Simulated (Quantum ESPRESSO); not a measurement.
```
SnS2
1.0
    3.67321     0.00000     0.00000
    0.00000     6.22696     0.00000
    0.00000     0.00000    19.30340
Sn S
2 4
Direct
  0.75062   0.00000   0.47253
  0.25062   0.00000   0.63737
  0.75062   0.23465   0.36263
  0.25062   0.76535   0.41758
  0.25062   0.23465   0.52748
  0.75062   0.76535   0.58242
```

Computed with PBE, PseudoDojo standard norm-conserving (PBE) pseudopotentials (plane waves; Quantum ESPRESSO).

The set-up and first iterations of a Quantum ESPRESSO log for a (100) slab of SnS2 (cut from a parent of space group no. 164; 6 atoms in the cell):

```
     G-vector sticks info
     --------------------
     sticks:   dense  smooth     PW     G-vecs:    dense   smooth      PW
     Sum        1955    1955    487               261471   261471   32683

     bravais-lattice index     =            0
     lattice parameter (alat)  =       6.9414  a.u.
     unit-cell volume          =    2979.5596 (a.u.)^3
     number of atoms/cell      =            6
     number of atomic types    =            2
     number of electrons       =        52.00
     number of Kohn-Sham states=           31
     kinetic-energy cutoff     =      75.0000  Ry
     charge density cutoff     =     300.0000  Ry
     scf convergence threshold =      1.0E-10
     mixing beta               =       0.3000
     number of iterations used =            8  plain     mixing
     Exchange-correlation= PBE
                           (   1   4   3   4   0   0   0)

     crystal axes: (cart. coord. in units of alat)
   [... lines left out ...]
     Using radial grid of 1640 points,  8 beta functions with:

     ./S.upf
     Pseudo is Norm-conserving + core correction, Zval =  6.0
     Using radial grid of 1148 points,  6 beta functions with:

     atomic species   valence    mass     pseudopotential
     Sn               14.00   118.71000     Sn( 1.00)
     S                 6.00    32.06000     S ( 1.00)

     No symmetry found

   Cartesian axes

     site n.     atom                  positions (alat units)
         1        Sn     tau(   1) = (   0.7506220   0.0000000   2.4832237  )
         2        Sn     tau(   2) = (   0.2506220   0.0000000   3.3494994  )
         3        S      tau(   3) = (   0.7506220   0.3977875   1.9056890  )
         4        S      tau(   4) = (   0.2506220   1.2974502   2.1944563  )
         5        S      tau(   5) = (   0.2506220   0.3977875   2.7719910  )
         6        S      tau(   6) = (   0.7506220   1.2974502   3.0607321  )

     number of k points=     1  Marzari-Vanderbilt smearing, width (Ry)=  0.0073
                       cart. coord. in units 2pi/alat
        k(    1) = (   0.0000000   0.0000000   0.0000000), wk =   2.0000000

     Dense  grid:   261471 G-vectors     FFT dimensions: (  40,  72, 216)

     Initial potential from superposition of free atoms

     starting charge      51.9968, renormalised to      52.0000

     negative rho (up, down):  3.266E-05 0.000E+00
     Self-consistent Calculation

     iteration #  1     ecut=    75.00 Ry     beta= 0.30
     Minimization algorithm failed to find Fermi energy: reverting to bisection
     Possible cause: smearing is larger than the electronic band-gap.

     negative rho (up, down):  4.612E-07 0.000E+00

     total energy              =    -402.60850544 Ry
     estimated scf accuracy    <       0.85102755 Ry

     iteration #  2     ecut=    75.00 Ry     beta= 0.30

     negative rho (up, down):  2.693E-07 0.000E+00

     total energy              =    -402.71058288 Ry
     estimated scf accuracy    <       1.44854330 Ry

     iteration #  3     ecut=    75.00 Ry     beta= 0.30

     negative rho (up, down):  1.016E-07 0.000E+00

     total energy              =    -402.80751733 Ry
     estimated scf accuracy    <       0.25921340 Ry
```

Question: Will this run converge, and how will it end?

Answer: The run ended unconverged after 100 iterations. It gives no final result for the task that was set. The log goes on:

```
   [... 95 blocks of this kind left out ...]

     iteration # 99     ecut=    75.00 Ry     beta= 0.30

     total energy              =    -402.82990854 Ry
     estimated scf accuracy    <       0.00742925 Ry

     iteration #100     ecut=    75.00 Ry     beta= 0.30

     total energy              =    -402.83074626 Ry
     estimated scf accuracy    <       0.00861782 Ry
     End of self-consistent calculation

     convergence NOT achieved after 100 iterations: stopping

   JOB DONE.
```

The starting cell comes from a database of computed structures (which also holds hypothetical and non-ambient phases and stackings), without a prior relaxation at this level. The slab is cut from that crystal, and its faces are unrelaxed. Its lattice was rescaled in the plane by a random factor within 2.5 % of one. The two faces of this cut differ, and no dipole correction was used.

The run was DFT, PBE, plane waves, PseudoDojo standard norm-conserving (PBE) pseudopotentials. Main settings of its input:

ecutwfc: 75 Ry
occupations: smearing
smearing: cold
degauss: 0.0073499 Ry
potentials: {Sn: Sn.upf, S: S.upf}
K_POINTS: automatic 1 1 1 0 0 0
conv_thr: 1e-10 Ry
mixing_beta: 0.3
